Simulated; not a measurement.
Faces of rutile TiO2 in 1x1 cells, as slabs relaxed from ideal cuts; for each face the lowest of the symmetric, stoichiometric cuts and spin starts that were computed. The slabs keep the symmetry of their cuts; real faces may buckle, or reconstruct in larger cells. The (110) slab is four O–Ti₂O₂–O layers thick; on this face surface energies and band edges oscillate between odd and even numbers of layers, so its values are those of this thickness, not converged ones. No spin-orbit coupling, no Hubbard U.

Computed with PBE (plane waves to 420 eV, PAW).

```
face   cell area (Å²)  outermost plane spacing of the ideal cut (Å)  γ unrelaxed (J/m²)  γ relaxed (J/m²)  ionisation potential, top face (eV)
-----  --------------  --------------------------------------------  ------------------  ----------------  -----------------------------------
(001)           21.56                                          1.48                2.37              1.29                                 5.33
(100)           13.76                                          0.90                1.43                 ?                                    ?
(101)           25.58                                          0.76                1.65              0.98                                 6.46
(110)           19.46                                          1.28                1.36                 ?                                 6.25
```

Q: Some entries are withheld; supply them.

A: 
- (100), γ relaxed (J/m²): 0.62
- (100), ionisation potential, top face (eV): 7.36
- (110), γ relaxed (J/m²): 0.33
